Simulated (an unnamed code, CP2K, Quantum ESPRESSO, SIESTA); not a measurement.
## One structure in several programs: CsTlF3 (R3m, 5 atoms in the cell)

Self-consistent single point, without spin polarisation. With one Tl in the cell, all Tl atoms are equivalent, so this is a hypothetical metallic form: the known compound orders into Tl(I) and Tl(III), which needs a larger cell.

```
CsTlF3
1.0
    3.38694     1.95545     2.76513
   -3.38694     1.95545     2.76513
    0.00000    -3.91091     2.76513
Cs Tl F
1 1 3
Cartesian
  0.00000   0.00000   0.39179
  0.00000   0.00000   4.53666
  0.00000   1.95397   3.15191
 -1.69219  -0.97698   3.15191
  1.69219  -0.97698   3.15191
```

Shared settings, as the unnamed code writes them: kpoints.mp_grid.grid = 6 6 6; scf.occupations.method = gaussian; scf.occupations.width = 0.0147 Ry. Potentials and cutoffs stand in the table.

```json
[
 {"code": "Quantum ESPRESSO", "model": "PBEsol, SSSP 1.1.2 efficiency (PBE) pseudopotentials", "pressure (GPa)": "-3.03", "cutoff": "40 Ry"},
 {"code": "unnamed code", "model": "PBEsol, PAW files made with PBE", "pressure (GPa)": "-2.59", "cutoff": "default"},
 {"code": "CP2K", "model": "PBEsol, GPW, DZVP-MOLOPT-SR-GTH basis, GTH-PBE potentials (GTH_POTENTIALS)", "pressure (GPa)": "-1.65", "cutoff": "grid 550 Ry"},
 {"code": "SIESTA", "model": "GGA PBEsol, numerical atomic orbitals DZP, PseudoDojo PBEsol standard norm-conserving potentials (rewritten from UPF to PSML)", "pressure (GPa)": "-1.88", "cutoff": "grid 400 Ry"}
]
```

On the unnamed code's run: spin-orbit coupling is off.

The spread over the programs that give each value: pressure within 1.38 GPa.

CP2K and SIESTA use small atom-centred bases, whose incompleteness enters pressures, forces and empty levels differently from a plane-wave cutoff. The unnamed code's pressure is given at a fixed set of plane waves, as the other plane-wave codes print theirs; with its correction for the finite basis it is -2.38 GPa (the shift of 0.20 GPa shows how far the cutoff is from converged). In the pressure, CP2K (by 1.16) lies more than 1 GPa from the median of the plane-wave programs.

The starting cell comes from a database of computed structures (which also holds hypothetical and non-ambient phases and stackings), without a prior relaxation at this level.

Left out of this page: GPAW and FLEUR (not drawn, or without a comparable value); Elk (unsound by tests on forces, stress, charge or solver warnings).

Keys are those of the unnamed code.
